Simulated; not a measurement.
## InN, pressure series

The parent structure is InN in the wurtzite structure (space group P6_3mc, No. 186).

Space group P6₃mc (No. 186); a = b = 3.5805 Å, c = 5.7878 Å, α = β = 90.00°, γ = 120.00°

```tsv
atom	site	symmetry	x	y	z
In	2b	3m.	0.3333	0.6667	0.0020
N	2b	3m.	0.6667	0.3333	0.1232
```

Cell and atoms are relaxed at each pressure.

All numbers come from Kohn–Sham DFT with the PBE functional, run with PAW and 420 eV plane waves, no spin-orbit coupling.

| P (GPa) | V (Å³/atom) |
|---|---|
| -2.00 | 16.343 |
| -1.00 | 16.200 |
| 0.90 | 15.949 |
| 2.10 | 15.801 |
| 4.50 | 15.526 |
| 9.00 | 15.073 |
| 15.00 | 14.564 |

### Question
Fit a third-order Birch–Murnaghan equation of state.

### Answer
Least squares on P(V) = (3B₀/2)[(V₀/V)^(7/3) − (V₀/V)^(5/3)]·[1 + (3/4)(B₀′ − 4)((V₀/V)^(2/3) − 1)] gives V₀ = 16.07 Å³/atom, B₀ = 122 GPa and B₀′ = 4.6.

A case with no gap was solved on a k-mesh chosen for an insulator, which is coarse for it. Load acts through the strain it causes; cell and atoms are relaxed under it. Whether these cells are dynamically stable was not tested. Tetrahedral semiconductors of this kind turn to denser phases somewhere between about 1 and 50 GPa; those were not computed, so compressed cells here can lie past the real transition. The final runs are not spin-polarised.
